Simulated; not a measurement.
Input for a SnSe2 layer alone, frozen in the shape it has in a stack with a Ti slab (octahedral (1T) in origin, but strongly distorted: the upper Se atoms lie much farther from the Sn plane than the lower ones, so this isn't the free layer's equilibrium structure):

Input:
```yaml
crystal:
  lattice:
    - [7.647768635, 0.0, 0.0]
    - [-3.823884317, 6.62316192, 0.0]
    - [0.0, 0.0, 30.98]
  atoms:
    - { symbol: Se, position: [0.335636148, 0.185312453, 0.287996293] }
    - { symbol: Se, position: [0.333333333, 0.666666667, 0.289167395] }
    - { symbol: Se, position: [0.814687547, 0.150323695, 0.287996293] }
    - { symbol: Se, position: [0.849676305, 0.664363852, 0.287996293] }
    - { symbol: Sn, position: [0.0, 0.0, 0.338251867] }
    - { symbol: Sn, position: [-0.001256684, 0.482654093, 0.339479419] }
    - { symbol: Sn, position: [0.483910777, 0.001256684, 0.339479419] }
    - { symbol: Sn, position: [0.517345907, 0.516089223, 0.339479419] }
    - { symbol: Se, position: [0.232652535, 0.319794453, 0.424724027] }
    - { symbol: Se, position: [0.087141918, 0.767347465, 0.424724027] }
    - { symbol: Se, position: [0.666666667, 0.333333333, 0.427369518] }
    - { symbol: Se, position: [0.680205547, 0.912858082, 0.424724027] }
  symmetry: { detect: true }
basis:
  ecutwfc: 420
  ecutrho_ratio: 4
  xc_grid: 2
kpoints:
  mp_grid: { grid: [5, 5, 1] }
hamiltonian:
  xc: pbe
  dispersion: d3bj
  pseudopotentials: { kind: paw }
scf:
  n_extra_bands: 16
  occupations: { method: fermi_dirac, width: 0.05 }
output:
  forces: true
  eigenstates:
    kpoints:
      - [0.0, 0.0, 0]
      - [-0.333333, -0.333333, 0]
    e_range: [-3, 3.5]
    localisation: true
  eigenvalues: true
efield:
  axis: 3
  dipole_correction: true
```

The numbers are results of PBE+D3(BJ) (plane waves to 420 eV, PAW), not measurements. Scalar-relativistic, without spin–orbit coupling. Its k-point mesh 5×5×1, Fermi–Dirac width 0.05 eV. A dipole correction is on.

Question: What does the end of the output print (band table and long remarks left out, numbers rounded to eight decimals)?

Answer: 
```
SCF converged after 9 iterations
Free energy (F): -67850.375063 eV
Harris-Foulkes:  -67850.375063 eV  (|F-HF|=7.16e-8)
Internal energy: -67850.279367 eV  (E = F + TS)
E sigma→0 (E₀):  -67850.327215 eV
Entropy (-TS):   -0.095696 eV (-7.975 meV/atom)
Fermi energy:    -2.729405 eV
Dipole field:    D = -0.029739 V/Å  (p = -0.257901 e·Å, saw-weighted, corrected)
Work function:   Φ+ = 5.9736 eV   Φ− = 5.0523 eV
Levels:          The Fermi level and band energies are counted from a zero that moves with the ramp; work functions are not
--- Per-component energies (eV) ---
  E_band       = -5485.774704
  E_kinetic    = 1668.676334
  E_local      = -221790.204197  (includes V_loc(G=0)·N_el)
  E_nonlocal   = -4890.421913
  E_hartree    = 110174.005968
  E_xc         = -2350.306737
  E_vxc        = -1150.140533  (∫ρ·V_xc dr)
  E_paw        = -31835.339549  (= ΣΔE_a)
  E_vpaw       = 329.345582  (= ΣTr[D̂ρ^β])
  E_aug_tail   = -0.004772  (compensation charges beyond the density's cutoff)
  E_efield     = 0.003835  (sawtooth field / dipole correction)
  E_vefield    = -1.047092  (∫n·V_field dr)
  E_ewald      = 81175.984055
  E_disp       = -2.672392  (pairwise vdW)
  E_smearing   = -0.095696  (= −TS)
  E_closure    = 0.000000  (closes the sum)
  Σ components = -67850.375063   (vs F -67850.375063, Δ=0.00e0)
--- Forces (eV/Å), atoms counted from 1 ---
  atom   1  Se     0.04192709     0.04117850    -0.00903601
  atom   2  Se     0.00000000    0.00000000    -0.01674284
  atom   3  Se    -0.05662517     0.01572067    -0.00903601
  atom   4  Se     0.01469808    -0.05689918    -0.00903601
  atom   5  Sn     0.00000000    0.00000000     1.27310132
  atom   6  Sn    -0.02031112     0.36912106     0.97281003
  atom   7  Sn     0.32982378    -0.16697058     0.97281003
  atom   8  Sn    -0.30951266    -0.20215048     0.97281003
  atom   9  Se     0.83651192    -0.30334462    -1.08556687
  atom  10  Se    -0.68096011    -0.57276826    -1.08556687
  atom  11  Se     0.00000000     0.00000000    -0.89099414
  atom  12  Se    -0.15555181     0.87611289    -1.08556687
  max |Σ_I F_I| component: 1.42e-5 eV/Å
```

Cost: roughly 2.0 core-minutes.
